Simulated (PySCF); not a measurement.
PySCF 2.14.0, TPSSH/def2-svp, df: Cr(O)(NMe)(Br)(OMe) (C[N]=[Cr](=[O])([Br])[O]C), 13 atoms. The geometry is a generated start, not checked to be a minimum at this level.

```
Property                       Value
-------------------  ---------------
task                          energy
method                         tpssh
basis                       def2-svp
two-electron scheme  density fitting
mol.max_memory               3000 MB
mf.max_cycle                     100
mf.init_guess        minao (default)
mf.DIIS              CDIIS (default)
mf.diis_space            8 (default)
mf.conv_tol          1e-09 (default)
mf.grids.level           3 (default)
basis functions                  163
grid points                   170480
```

```xyz
13

Cr    -0.4487     0.7494     0.5972
O     -0.0361     2.1929     1.0011
N     -0.6086     0.5655    -1.0276
C     -0.6050     0.7095    -2.4058
H     -1.5840     1.0786    -2.7341
H      0.1482     1.4532    -2.7005
H     -0.3987    -0.2443    -2.9087
Br    -2.6110     0.5608     1.3129
O      0.3934    -0.5242     1.2736
C      1.2631    -1.4441     1.7941
H      0.7079    -2.3360     2.1097
H      1.9919    -1.7402     1.0261
H      1.7875    -1.0210     2.6620
```

Charge 0 and multiplicity 1 are set for this test and not shown to be the ground state.

One run each on 2 threads, 1 BLAS thread. Values of level_shift (Hartree) tried: 0 (default), 0.1, 0.3, 1.

Q: Which value of level_shift (Hartree) needs the fewest Fock builds, and what happens away from it?

A: Fewest Fock builds: 0.1 with 18. The count rises to 72 at 1. All converge to one solution.

| level_shift (Hartree) | Fock builds | end |
|---|---|---|
| 0 (default) | 21 | same solution |
| 0.1 | 18 | same solution |
| 0.3 | 25 | same solution |
| 1 | 72 | same solution |
